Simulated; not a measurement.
PdCu3 (Pm-3m), the program with PBEsol, DFPT electron-phonon coupling, linearised Boltzmann equation. Phonon-limited resistivity 2.86 μΩ·cm at 300 K, 3.87 μΩ·cm at 400 K.

**Question.** What is the classical skin depth at 1 GHz (nonmagnetic, μ₀ = 1.257×10⁻⁶ H/m)?

**Answer.** δ = √(ρ/(π f μ₀)) = 2690 nm.

**Question.** What temperature coefficient of resistance follows, and how does it compare with 1/T?

**Answer.** (ρ₄₀₀ − ρ₃₀₀)/(100 K × ρ₃₀₀) = 3.53×10⁻³ K⁻¹, against 1/T = 3.33×10⁻³ K⁻¹ for a resistivity proportional to T. It lies higher because phonons are still being populated at 300 K; impurities would add a constant and lower it.

**Question.** Estimate the electronic thermal conductivity at 300 K by the Wiedemann-Franz law (L₀ = 2.44×10⁻⁸ W·Ω/K²).

**Answer.** L₀T/ρ = 2.44×10⁻⁸ × 300/(2.86×10⁻⁸) = 256 W/(m·K). Inelastic scattering puts the true Lorenz number somewhat under L₀ near and below the Debye temperature.

A metal at this level (no band gap). Only scattering by harmonic phonons is included (no impurities, grain boundaries, electron-electron scattering or thermal expansion). Spin-orbit coupling is left out. The run warned that the eigensolver left some states short of its tolerance. Halving the electron mesh (24x24x24) moves the resistivity by up to 4 % at 300 K and 6 % at 400 K, so the size of the temperature coefficient's small excess over 1/T is not converged. Smearing 0.20 eV; phonons on a 4x4x4 q mesh, which this run doesn't test.

Formula and space group known from diffraction (Crystallography Open Database), not checked to be the room-temperature form: PdCu3 (Pm-3m).
